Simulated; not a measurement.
The parent structure is TiO₂ (space group C2/m, No. 12; a cell from a computed database, its experimental status unchecked).

```yaml
crystal:
  lattice:
    - [6.13453, -1.87774, 0.00000]
    - [6.13453, 1.87774, 0.00000]
    - [-1.93529, 0.00000, 6.33596]
  atoms:
    - { symbol: Ti, position: [0.80609, 0.80609, 0.71893] }
    - { symbol: Ti, position: [0.19391, 0.19391, 0.28107] }
    - { symbol: Ti, position: [0.10061, 0.10061, 0.71018] }
    - { symbol: Ti, position: [0.89939, 0.89939, 0.28982] }
    - { symbol: O, position: [0.05806, 0.05806, 0.36968] }
    - { symbol: O, position: [0.94194, 0.94194, 0.63032] }
    - { symbol: O, position: [0.63867, 0.63867, 0.70674] }
    - { symbol: O, position: [0.36133, 0.36133, 0.29326] }
    - { symbol: O, position: [0.13259, 0.13259, 0.00337] }
    - { symbol: O, position: [0.86741, 0.86741, 0.99663] }
    - { symbol: O, position: [0.73560, 0.73560, 0.34524] }
    - { symbol: O, position: [0.26440, 0.26440, 0.65476] }
```

Cartesian axes are those of the cell as printed.

(Cell as relaxed with PBE.)

Levels (PAW): PBE (420 eV, no spin-orbit coupling); PBEsol (420 eV, spin-orbit coupling left out).

Each level relaxes its own structure.

| base | PBE | PBEsol |
|---|---|---|
| volume per atom | 12.16 Å³ | 11.81 Å³ |
| band gap | 2.76 eV | 2.81 eV |

Perturbation: a pure shear with ε_xz = ε_zx = -0.0043, atoms relaxed at fixed cell.

```json
[
 {"quantity": "smallest direct gap", "PBE": "2.95 eV", "PBEsol": "(withheld)"},
 {"quantity": "gap character", "PBE": "indirect, D → Γ", "PBEsol": "(withheld)"},
 {"quantity": "stress (xx, yy, zz, yz, xz, xy; compression positive)", "PBE": "(0.01, -0.06, 0.01, 0.00, 0.44, 0.00) GPa", "PBEsol": "(withheld)"},
 {"quantity": "shortest interatomic distance", "PBE": "1.773 Å", "PBEsol": "(withheld)"}
]
```

**Question.** What does PBEsol give?

**Answer.** 
- smallest direct gap, PBEsol: 3.00 eV
- gap character, PBEsol: indirect, M₂–D (86 % along) → Γ
- stress (xx, yy, zz, yz, xz, xy; compression positive), PBEsol: (0.01, -0.08, -0.02, 0.00, 0.42, 0.00) GPa
- shortest interatomic distance, PBEsol: 1.764 Å

PBE's smallest direct gap lies 0.056 eV below PBEsol's; they disagree on the gap character; PBE's shortest interatomic distance lies 0.009 Å above PBEsol's (0.5 %). Neither level is exact; PBEsol is the comparison here, not a measurement.

The cells carry an imposed strain or load. No phonon test of stability was made. The final runs are not spin-polarised. This is not the structure that TiO2 has at room temperature and ambient pressure.
